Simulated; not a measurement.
Consider LiNbO$_{2}$ (space group P6_3/mmc, No. 194; a = 2.892 Å, c = 10.393 Å).

Now apply this change: a hydrostatic pressure of 0.3 GPa.

Levels (PAW): PBEsol (420 eV, no spin-orbit coupling); PBEsol+SOC (420 eV, spin-orbit coupling included).

The geometry is relaxed with PBEsol.

| Item | Result |
|---|---|
| PBEsol width of the top valence band | 1.45 eV |
| PBEsol band gap | 1.67 eV |
| PBEsol hole mass | 2.0 mₑ along c, 0.47 mₑ across (at Γ) |

Q: How does going to PBEsol+SOC change the width of the top valence band, band gap and hole mass?

A: The width of the top valence band is nearly the same (1.45 eV against 1.43 eV); the band gap decreases by 0.053 eV to 1.61 eV; the hole mass remains 2.0 mₑ along c, 0.47 mₑ across (at Γ).

Single points use the geometry relaxed with PBEsol. Differences between runs with and without spin-orbit coupling are approximate. Load acts through the strain it causes; cell and atoms are relaxed under it. Masses are band curvatures over ±0.01 Å⁻¹ around the edge. No phonon test of stability was made.
